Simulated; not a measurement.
Consider the following.

```
CELL_PARAMETERS angstrom
      2.07859     1.20008     7.48940
     -2.07859     1.20008     7.48940
      0.00000    -2.40015     7.48940
ATOMIC_POSITIONS crystal
  Tl 0.50000 0.50000 0.50000
  Bi 0.00000 0.00000 0.00000
  S  0.26341 0.26341 0.26341
  S  0.73659 0.73659 0.73659
```

No spin polarisation.

All numbers come from PBE (PAW, scalar-relativistic without spin-orbit coupling). Γ-centred 9×9×9 mesh, Fermi–Dirac width 0.05 eV.

### Question
Predict the band gap, hole mass and gap character.

### Answer
* **Band gap**: 0.54 eV
* **Hole mass**: 0.27 mₑ along z, 0.24 mₑ across (at Γ)
* **Gap character**: direct at Γ

With Bi and Tl present, leaving out spin-orbit coupling can change the band edges. The cells carry an imposed strain or load. Masses are band curvatures over ±0.01 Å⁻¹ around the edge. Stability against distortions was not tested. The cell was made from TlBiS2 (space group R-3m, No. 166) by this change: uniaxial strain ε_zz = +0.60 %.
